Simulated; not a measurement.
**A self-consistent single point of KI (Fm-3m, 2 atoms in the cell) with the unnamed code**

Computed with PBE0, PAW files made with PBE (plane waves; the unnamed code).

This input was run:

Unnamed-code input:
```yaml
# KI
crystal:
  lattice:
    - [0.00000000, 3.47725400, 3.47725400]
    - [3.47725400, 0.00000000, 3.47725400]
    - [3.47725400, 3.47725400, 0.00000000]
  atoms:
    - { symbol: K, position: [0.00000000, 0.00000000, 0.00000000] }
    - { symbol: I, position: [0.50000000, 0.50000000, 0.50000000] }
basis:
  ecutwfc: 420.0 eV
kpoints:
  mp_grid: { grid: [4, 4, 4] }
hamiltonian:
  xc: pbe0
  pseudopotentials: { paw: { folder: ./paw }, kind: paw }
scf:
  occupations: { method: fixed }
output:
  forces: true
  eigenvalues: true
  stress: true
```

Output (repeated stretches shortened):

```
WARN output.stress: scf.convergence.dr2_threshold = 1e-7 eV (the SCF's general default) is looser than the 2e-10 eV advised for a printed stress (1e-10 eV for …
WARN output.stress: scf.exx.energy_threshold = 1e-6 eV is looser than the 2e-8 eV advised for a stress under a hybrid functional (1e-8 eV for each atom of the …
WARN dft: RAYON_NUM_THREADS=1 ignored (pool sized by the plan → 1); use --threads N
Pseudopotentials: kind: paw
Pseudopotential: K, paw, valence charge 9
Pseudopotential: I, paw, valence charge 17
davidson cushion auto → on  (no smearing: the cushion is to keep the highest requested band from converging to the state above it …
Crystal: 2 atoms, lattice volume = 84.089 Å³
Basis set: ecut = 420 eV, 1639 PW (Γ), exchange–correlation on 72×72×72 points (8 copies of the dense FFT grid, shifted against one another)
Bands: 17, of which v1, the nominal top of the filled ones, is band 13 counted from 1 (12 counted from 0)
Symmetry: 48 space group operations
Space group: Fm-3m (ITA 225), of the structure as read, at distance tolerance 4.4e-5 Å
k-points: 8 of 64
PAW frozen core: K, regenerated for the run's functional, and the local potential with it
PAW frozen core: I, regenerated for the run's functional, and the local potential with it
Initial density: superposition of atomic densities (chi_scale 0.1, normalization cell, long waves kept (reshape's long-wave potential 0.00 eV rms))
Initial wavefunctions: pseudopotential atomic-orbital guess
Eigensolver: davidson
Functional: x = pbe(κ = 0.804, μ = 0.2195149727645171), c = pbe(β = 0.06672455060314922), warm-up for x = 0.75 pbe(κ = 0.804, μ = 0.2195149727645171) + 0.25 exact, c = pbe(β = 0.06672455060314922)
   [... inner SCF lines left out ...]
SCF 1 stopped early in 4 iterations: F = -9053.771659 eV  dr2 = 9.09e-4
Functional: x = 0.75 pbe(κ = 0.804, μ = 0.2195149727645171) + 0.25 exact, c = pbe(β = 0.06672455060314922)
Exchange kernel: α = 0.2500, full range, Wigner–Seitz truncation, v(0) = 10646.1263 eV·Å³, q-mesh 4×4×4, nearest image of the exchange supercell L = 19.67 Å, …
SCF 2 stopped early in 5 iterations: F = -9058.859281 eV  dr2 = 8.41e-7
hybrid outer 1: dexx = +3.800e-3 eV, tail = 6.52e-6 eV
Exchange kernel: α = 0.2500, full range, Wigner–Seitz truncation, v(0) = 10646.1263 eV·Å³, q-mesh 4×4×4, nearest image of the exchange supercell L = 19.67 Å, …
SCF 3 converged in 3 iterations: F = -9058.859307 eV  dr2 = 8.43e-9
hybrid outer 2: dexx = +8.622e-8 eV, tail = 2.12e-8 eV, Δε = 1.61e-3 eV (about 1.13e-4 eV left of the loop's levels)
the search or the solves at the SCF's close seem to have found levels that the self-consistency loop had missed (the run counts 1) …
hybrid SCF converged: 2 outer / 8 inner (+4 warm-up), last move |dexx| = 8.62e-8 eV, tail = 2.12e-8 eV
Stability not checked (fock_operator)
Free energy (F): -9058.859307 eV
Frozen-core exchange: fock
Harris-Foulkes:  -9058.859307 eV  (|F-HF|=2.19e-9)
Internal energy: -9058.859307 eV  (E = F + TS)
E sigma→0 (E₀):  -9058.859307 eV
Fermi energy:    1.600006 eV
--- Per-component energies (eV) ---
  E_band       = -575.091967
  E_kinetic    = 414.826329
  E_local      = -2951.023777  (includes V_loc(G=0)·N_el)
  E_nonlocal   = 127.350651
  E_hartree    = 1267.699403
  E_xc         = -187.892429
  E_vxc        = -213.586000  (∫ρ·V_xc dr)
  E_exx        = -85.161666  (= α·E_x^exact, valence–valence)
  E_paw        = -5542.713571  (= ΣΔE_a)
  E_vpaw       = -317.734940  (= ΣTr[D̂ρ^β])
  E_aug_tail   = -0.002507  (compensation charges beyond the density's cutoff)
  E_ewald      = -2101.458830
  E_core_change = -0.482908  (= ΣΔE_core)
  E_smearing   = -0.000000  (= −TS)
  E_closure    = -0.000002  (closes the sum)
  Σ components = -9058.859307   (vs F -9058.859307, Δ=0.00e0)
--- Forces (eV/Å), atoms counted from 1 ---
  atom   1  K     -0.00000000    -0.00000000    -0.00000000
  atom   2  I     -0.00000000     0.00000000    -0.00000000
  max |Σ_I F_I| component: 3.02e-30 eV/Å
--- Stress (GPa, compression-positive) ---
        1.072429       0.000000      -0.000000
       -0.000000       1.072429      -0.000000
       -0.000000       0.000000       1.072429
  P = ⅓ Tr σ = 1.0724 GPa (10.724 kbar)
  The stress holds the Pulay correction. Without it, at fixed plane waves, as pw.x and ABINIT print it: P = 1.0606 GPa
--- Band table (eV; the first three rows and the last of 8) ---
  k-point 0: bands = ["-43.4838", "-43.4838", "-43.4804", "-43.4804", "-43.4804", "-29.1807", "-11.3097", "-11.3097", "-11.3097", "-9.9127", "1.6000", "1.6000", "1.6000", "7.3785", "9.9571", "9.9571", "9.9571"]
  k-point 1: bands = ["-43.4838", "-43.4838", "-43.4804", "-43.4804", "-43.4803", "-29.1793", "-11.4299", "-11.3104", "-11.3104", "-9.7036", "0.7181", "1.3877", "1.3877", "8.4996", "10.0558", "10.6358", "10.6358"]
  k-point 2: bands = ["-43.4838", "-43.4838", "-43.4804", "-43.4804", "-43.4803", "-29.1779", "-11.5276", "-11.3111", "-11.3111", "-9.5117", "0.0412", "1.1934", "1.1934", "8.8475", "11.3987", "11.6946", "11.6946"]
  k-point 7: bands = ["-43.4838", "-43.4837", "-43.4804", "-43.4803", "-43.4803", "-29.1768", "-11.3855", "-11.3519", "-11.3519", "-9.6291", "0.7345", "0.7345", "0.8897", "9.8868", "9.8868", "10.2301", "12.0072"]
```

The run converged, with 12 iterations in all over 3 SCF loops.

The starting cell comes from a database of computed structures (which also holds hypothetical and non-ambient phases and stackings), without a prior relaxation at this level. Its lattice was rescaled by a random factor within 2.5 % of one. Spin-orbit coupling is off. The unnamed code's pressure includes its estimate of the finite-basis (Pulay) stress.
